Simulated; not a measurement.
A structure of (Ga,V)N alloy cell GaV7N8 (rock salt start) off equilibrium:

```xyz
16
Lattice="0.0000 4.1479 4.1479 4.1479 0.0000 4.1479 4.1479 4.1479 0.0000" Properties=species:S:1:pos:R:3 pbc="T T T"
V      0.0000     0.0000     0.0000
V      2.0739     2.0739     0.0000
Ga     2.0739     0.0000     2.0739
V      4.1479     2.0739     2.0739
V      0.0000     2.0739     2.0739
V      2.0739     4.1479     2.0739
V      2.0739     2.0739     4.1479
V      4.1479     4.1479     4.1479
N      2.0739     2.0622     2.0739
N      4.1596     4.1479     2.0739
N      4.1479     2.0739     4.1479
N      6.2218     4.1479     4.1362
N      2.0739     4.1479     4.1596
N      4.1479     6.2218     4.1479
N      4.1362     4.1479     6.2218
N      6.2218     6.2335     6.2218
```

These are PBE (plane waves to 420 eV, PAW) values and carry that method's errors. No spin–orbit coupling; the runs are not spin-polarised. Its k-point mesh 5×5×5, Fermi–Dirac width 0.05 eV.

What forces act on the atoms (eV/Å, in the order given), and what is the pressure?


| atom | Fx | Fy | Fz |
|---|---|---|---|
| V1 | 0.000 | 0.000 | 0.000 |
| V2 | 0.000 | 0.000 | 0.000 |
| Ga3 | 0.000 | 0.000 | 0.000 |
| V4 | 0.000 | 0.000 | 0.000 |
| V5 | 0.000 | 0.000 | 0.000 |
| V6 | 0.000 | 0.000 | 0.000 |
| V7 | 0.000 | 0.000 | 0.000 |
| V8 | 0.000 | 0.000 | 0.000 |
| N9 | 0.000 | -0.179 | 0.000 |
| N10 | 0.179 | 0.000 | 0.000 |
| N11 | 0.000 | 0.000 | 0.000 |
| N12 | 0.000 | 0.000 | -0.179 |
| N13 | 0.000 | 0.000 | 0.179 |
| N14 | 0.000 | 0.000 | 0.000 |
| N15 | -0.179 | 0.000 | 0.000 |
| N16 | 0.000 | 0.179 | 0.000 |

Pressure: -2.07 GPa.
